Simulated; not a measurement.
Consider a (001) superlattice of 6 double layers of MgTe and 6 of HgSe (both in the zinc blende type), in-plane lattice that of MgTe; the last plane of HgSe is replaced by that of MgTe, so both interfaces are alike; the cell holds Mg6Te7Hg6Se5 (MgTe held in this type, which need not be the stable form). Offsets are the edge of HgSe less that of MgTe.

Methods: PBE (plane waves to 420 eV, PAW); HSE06 (plane waves to 420 eV, PAW); HSE06 with spin-orbit coupling (plane waves to 420 eV, PAW). Geometries and values that name no level are of the first. Values not marked SOC have no spin–orbit coupling. Its k-point mesh 7×7×1, Fermi–Dirac width 0.01 eV. HSE06 ran on meshes of its own (4×4×1, 4×4×3); its edges and gaps are taken over the mesh and over extra points off it, mostly where PBE has its edges.

Problem. Predict its period, gap and band alignment.

Solution. The period comes out as 37.65 Å, the in-plane lattice vector is 4.603 Å and the strain of bulk HgSe held on this lattice, in plane and along the normal is +3.99 %, then -5.94 %. The PBE gap of the superlattice over the mesh and listed points off it is 0.18 eV, the HSE06 gap of the superlattice over the mesh and listed points off it is 0.60 eV and the HSE06+SOC gap of the superlattice over the mesh and listed points off it is 0.48 eV. The valence offset with the HSE06 line-up comes out as +0.86 eV and the valence offset (HSE06+SOC) is +0.68 eV. The conduction offset (HSE06+SOC) comes out as -2.15 eV and the alignment (HSE06+SOC) comes out as type I (straddling). This label goes by the filled and empty edges alone: strained HgSe is no ordinary semiconductor. In PBE its bands are inverted (at Γ the Hg s-like level lies below the Se p-like valence top), and its gap is only 0.06 eV on the points sampled.
